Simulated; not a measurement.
Consider a (0001) superlattice of 9 layers of ZnO and 9 of CdO (both in the wurtzite type), in-plane lattice that of ZnO; the cell holds Zn9O18Cd9 (CdO held in this type, which need not be the stable form).

Computed with PBE (plane waves to 420 eV, PAW). No spin–orbit coupling; PBE gaps are too small against experiment. Its k-point mesh 12×12×1, Fermi–Dirac width 0.01 eV.

Q: Predict its period and gap.

A: 
| Quantity | Value |
|---|---|
| period | 53.06 Å |
| in-plane lattice vector | 3.279 Å |
| strain of bulk CdO held on this lattice, in plane and along the normal | -10.64 %, then +11.66 % |
| PBE gap of the superlattice over the mesh and listed points off it | 0.07 eV |
| slope of the mean potential energy in ZnO | +5.6 MV/cm × e |
| slope of the mean potential energy in CdO | -3.2 MV/cm × e |
